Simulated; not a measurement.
We look at the formation energy of WC (rock salt, Fm-3m) from the elements. Reaction: C (graphite) + W (bcc) → WC (rock salt). Negative: the products are lower in energy. The value is per atom of the solid.

WC (rock salt, Fm-3m), 2 atoms in the cell; this is a cell whose start was taken from, or built on, an entry of a structure database, and that this text hasn't matched to a measured one; spin state with PBE: run without spin, k-point mesh 14×14×14 on the run's own vectors.
```
WC
1.0
    0.00000     2.17574     2.17574
    2.17574     0.00000     2.17574
    2.17574     2.17574     0.00000
W C
1 1
Direct
  0.00000   0.00000   0.00000
  0.50000   0.50000   0.50000
```

C (graphite, P6₃/mmc), 4 atoms in the cell, k-point mesh 18×18×6 on the run's own vectors. Conventional cell: a = b = 2.465 Å, c = 6.742 Å, α = β = 90.00°, γ = 120.00°.

W (bcc, Im-3m), 1 atom in the cell; spin state with PBE: run without spin, k-point mesh 26×26×26 on the run's own vectors. Conventional cell: a = b = c = 3.159 Å, α = β = γ = 90.00°.

Plane-wave PAW calculations with the program, its default PAW set, cutoff 420 eV, 500 eV for r2SCAN. The structures are at rest with PBE+D3(BJ); other levels are single points on them. Neutral cells; Fermi-Dirac smearing of at most 0.10 eV in the solids, energies taken to zero width. The lattices are those relaxed with PBE+D3(BJ), so at other levels the solids can be strained, which adds to the spread. A dispersion term (D3(BJ), or D4 for r2SCAN) was computed beside these levels and is taken off wherever the name lacks it. No zero-point or thermal terms. Spin-orbit coupling is left out.

Problem. Give the value at the level r2SCAN.

Solution. 0.32 eV/atom, for C (graphite) + W (bcc) → WC (rock salt).

Problem. List the value at the remaining levels and say how far they part.

Solution. 
```
Method      value (eV/atom)  less r2SCAN
----------  ---------------  -----------
PBE                    0.30        -0.02
PBE+D3(BJ)             0.26        -0.06
```

The levels shown span 0.06 eV/atom, from PBE+D3(BJ) (0.26) to r2SCAN (0.32).
